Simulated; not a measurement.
The starting structures come from a database of crystals and need not be the phases stable at ambient conditions.

 Where the default PAW files enter, the runs use the earlier of the program's two default sets.

Crystal: CdCO$_{3}$ (R-3c, not sure to be the ambient phase, 10 atoms a cell, 11.6 Å³ an atom); both levels run on this one cell.

Complex bands along the normal of (001) by the program (plane waves, PAW, no spin-orbit coupling). r2SCAN gives a gap of 3.44 eV and a slowest mid-gap decay of 0.666 1/Å.

Problem. What does PBE give on the same cell, and what does that do to the mid-gap transmission of the slowest-decaying state through 2 nm?

Solution. Gap 2.87 eV, κ = 0.669 1/Å. The transmission of this state through 2 nm changes by exp(2 × 20 × (0.666 − 0.669)), a factor of about 0.9 against r2SCAN: hardly at all, though the gap is clearly smaller. The whole current also sums over the other wavevectors along the plane, so this factor doesn't give its change.

The program is a code for electronic structure.
